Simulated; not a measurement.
## SnSe (Cmcm, No. 63, 4 atoms in the cell; start COD 9008296; cell measured at 825 K)

These are PBEsol (PAW) values and carry that method's errors.

Run with plane-wave cutoff 520 eV, 8×8×8 k mesh, Fermi–Dirac smearing 0.01 eV, scalar-relativistic PAW data made under PBE.

Cell (relaxed at this level):

SnSe has the orthorhombic space group Cmcm (No. 63), Pearson symbol oS8. Cell: a = 4.2145 Å, b = 11.5266 Å, c = 4.2008 Å, α = β = γ = 90.00°. Sn on 4c sees 1 Se at 2.720 Å and 4 Se at 2.983 Å (square pyramidal). Se on 4c sees 1 Sn at 2.720 Å and 4 Sn at 2.983 Å (square pyramidal). (Neighbours: up to the widest gap in distance over summed covalent radii, below 1.35, at either atom; cation-cation and far metal-metal contacts left out.)
(The calculation used a cell of 4 atoms; values per cell refer to that cell.)

```
Quantity                           Result
------------  ---------------------------
band gap      0.19 eV (on the SCF k mesh)
Γ–Γ gap                           4.02 eV
bulk modulus                     40.6 GPa
```

Note: the relaxation could not lower the start's symmetry, so the cell can be a saddle point above a distorted one; the bulk modulus is −V dP/dV from two relaxed cells at ±2 % in volume.

Spin–orbit coupling is not included.

The computed numbers hold no vibrational or temperature effects.

Cost on a shared machine: very roughly 3.0 core-minutes.
